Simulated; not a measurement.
**A 3x3 cell of the 1x1 (100) surface of rock-salt MgO (cut with top plane Mg + O), relaxed from a rattled start**

Host crystal: rock-salt MgO, with a band gap (PBE, scalar-relativistic without spin-orbit coupling).

Calculation: PBE (plane waves to 420 eV, PAW).

Slab: 72 atoms, 6.5 Å thick at the start (thin: gaps and levels are the slab's own); k 2x2x1, smearing 0.01 eV, dipole-corrected; 18 atoms held, the rest relaxed; no spin, no spin-orbit, no U.

```json
{
 "gap_of_the_slab_on_its_k_mesh": "3.52 eV",
 "highest_filled_level_below_the_top_vacuum_level": "5.23 eV",
 "energy_gained_against_the_symmetric_clean_supercell": "0.000 eV"
}
```
